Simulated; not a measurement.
Base system: KNbO3 in the cubic perovskite structure (space group Pm-3m, No. 221; a = 3.996 Å).

Levels (PAW): r2SCAN (500 eV, spin-orbit coupling left out); HSE06 (420 eV, scalar-relativistic without spin-orbit coupling).

The geometry is relaxed with r2SCAN.

* **r2SCAN lowest conduction level above the VBM at special points**: Γ 1.95 eV; X 2.06 eV; M 4.60 eV

Q: What does HSE06 give at this geometry for the lowest conduction level above the VBM at special points?

A: The lowest conduction level above the VBM at special points goes from Γ 1.95 eV; X 2.06 eV; M 4.60 eV to Γ 2.83 eV; X 2.95 eV; M 5.71 eV.

Single points use the geometry relaxed with r2SCAN. HSE06 gaps are upper bounds (no full band path). The levels and masses belong to the bands next to the band gap. Stability against distortions was not tested. Many cubic perovskites are stable only at high temperature; tilts and polar distortions were not tested. This is not the structure that KNbO3 has at room temperature and ambient pressure.
